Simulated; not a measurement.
The reference is MgO in the wurtzite structure (space group P6_3mc, No. 186; a = 3.3027 Å, c = 5.0209 Å; a cell from a computed database, its experimental status unchecked).

Levels (PAW): PBEsol (420 eV, no spin-orbit coupling); HSE06 (420 eV, spin-orbit coupling left out).

Its gap is 3.36 eV with PBEsol and 5.09 eV with HSE06.

It is then changed as follows: Ca takes the place of Mg on all its sites, then cell and atoms are relaxed.

With PBEsol the gap becomes 3.14 eV.

Question: If the HSE06 correction stayed the same, what would the HSE06 gap be, and what does the HSE06 run give?

Answer: A rigid correction of +1.73 eV gives 4.87 eV. The HSE06 run gives 4.65 eV, so the correction itself changes by -0.22 eV.

Single points use the geometry relaxed with PBEsol. Stability against distortions was not tested. For CaO in this form, whether it has been made was not checked. CaO (to P6_3/mmc) changed shape or symmetry markedly on relaxing and may have left the parent's structure type. This is not the structure that CaO has at room temperature and ambient pressure. This is not the structure that MgO has at room temperature and ambient pressure.
